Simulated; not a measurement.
Consider a (001) superlattice of 6 double layers of GaSb and 6 of InSb (both in the zinc blende type), in-plane lattice that of InSb strained by +3 %; the cell holds Ga6Sb12In6.

All values below come from PBE (plane waves to 420 eV, PAW). Scalar-relativistic, without spin–orbit coupling; with elements this heavy it can move edges by tenths of an eV. Its k-point mesh 7×7×1, Fermi–Dirac width 0.01 eV.

### Question
Predict its period and gap.

### Answer
```
Property                                                                                  Value
-----------------------------------------------------------------------  ----------------------
period                                                                                  36.09 Å
in-plane lattice vector                                                                 4.837 Å
strain of bulk GaSb held on this lattice, in plane and along the normal  +10.07 %, then -9.64 %
strain of bulk InSb held on this lattice, in plane and along the normal   +3.09 %, then -3.33 %
PBE gap of the superlattice over the mesh and listed points off it                under 0.05 eV
```
